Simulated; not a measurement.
Take PtSe₂ in the CdI2 type structure (space group P-3m1, No. 164; a = 3.739 Å, c = 4.630 Å) as the base.

The values are results of Kohn–Sham DFT with the PBEsol-D3(BJ) functional, run with PAW and 420 eV plane waves, no spin-orbit coupling, not measurements.

One change was made to it. Results:

The c/a ratio rises by 1.305 to 2.543; the shortest interatomic distance grows by 0.240 Å (2.500 Å → 2.739 Å).

Question: Which change produced these results?
A. Se → Os
B. Pt → Re
C. Se → W
D. Se → C

Answer: C, Se → W. For comparison, the c/a ratio in the other runs: Pt → Re gives 2.132; Se → Os gives 1.325.

A substituted structure can be a hypothetical phase: it was relaxed in the symmetry of its start and not tested for stability. No spin polarisation for ReSe2 (odd electron count). The program warned that a D3 coordination switch lies within reach, so dispersion energies are less smooth here.
